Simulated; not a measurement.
A structure of (Si,Ge) alloy cell GeSi7 (hexagonal diamond (lonsdaleite) start) off equilibrium:

```yaml
crystal:
  lattice:
    - [-3.87504, 0.00155, -6.38311]
    - [3.87504, 0.00155, -6.38311]
    - [3.87504, -6.71194, 0.00163]
  atoms:
    - { symbol: Si, position: [0.30153, 0.63619, 0.16566] }
    - { symbol: Si, position: [0.80186, 0.13587, 0.16566] }
    - { symbol: Si, position: [0.30148, 0.63388, 0.66760] }
    - { symbol: Ge, position: [0.80140, 0.13532, 0.66609] }
    - { symbol: Si, position: [0.69695, 0.36834, 0.32862] }
    - { symbol: Si, position: [0.19523, 0.86177, 0.33346] }
    - { symbol: Si, position: [0.69707, 0.36750, 0.83524] }
    - { symbol: Si, position: [0.20274, 0.86183, 0.83524] }
    - { symbol: Si, position: [0.88590, 0.55336, 0.33255] }
    - { symbol: Ge, position: [0.38447, 0.05131, 0.33317] }
    - { symbol: Si, position: [0.88547, 0.55180, 0.83427] }
    - { symbol: Si, position: [0.38607, 0.05120, 0.83427] }
    - { symbol: Si, position: [0.11282, 0.45270, 0.16478] }
    - { symbol: Si, position: [0.61748, 0.94804, 0.16478] }
    - { symbol: Si, position: [0.11480, 0.44754, 0.66726] }
    - { symbol: Si, position: [0.61474, 0.94337, 0.67137] }
```

Calculation: PBE (plane waves to 420 eV, PAW). Scalar-relativistic, without spin–orbit coupling. Its k-point mesh 4×4×4, Fermi–Dirac width 0.01 eV.

### Question
What forces act on the atoms (eV/Å, in the order given), and what is the pressure?

### Answer
```csv
atom,Fx,Fy,Fz
Si1,-0.050,-0.018,-0.024
Si2,0.050,-0.018,-0.024
Si3,0.000,-0.012,-0.089
Ge4,0.000,-0.018,-0.044
Si5,0.000,0.033,0.013
Si6,0.000,-0.009,0.042
Si7,0.014,0.014,0.009
Si8,-0.014,0.014,0.009
Si9,0.000,-0.006,-0.006
Ge10,0.000,-0.004,0.010
Si11,-0.051,-0.015,0.008
Si12,0.051,-0.015,0.008
Si13,0.049,0.013,0.031
Si14,-0.049,0.013,0.031
Si15,0.000,0.007,0.077
Si16,0.000,0.024,-0.050
```

Pressure: 0.16 GPa.
